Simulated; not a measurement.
# Response to strain in Mg2Ge

The parent structure is Mg2Ge in the anti-fluorite structure (space group Fm-3m, No. 225; a = 6.421 Å). Axes: x, y, z lie along the cube axes.

Strains are applied to the cell and any free atomic positions relax; under biaxial strain the out-of-plane vector relaxes too.

All numbers come from PBE (PAW, scalar-relativistic without spin-orbit coupling).

Candidates:
(a) biaxial strain +0.83 %, plane normal [111], relaxed out of plane
(b) biaxial strain +2.50 %, plane normal [111], relaxed out of plane
(c) biaxial strain −2.50 %, plane normal [111], relaxed out of plane

Notes on the quantities. energy relative to the base: free energy F.

### Question
Order them by energy relative to the base, highest first.

### Answer
(c) biaxial strain −2.50 %, plane normal [111], relaxed out of plane (+11 meV/atom), (b) biaxial strain +2.50 %, plane normal [111], relaxed out of plane (+9.4 meV/atom), (a) biaxial strain +0.83 %, plane normal [111], relaxed out of plane (+1.1 meV/atom)

No phonon test of stability was made. The final runs are not spin-polarised.
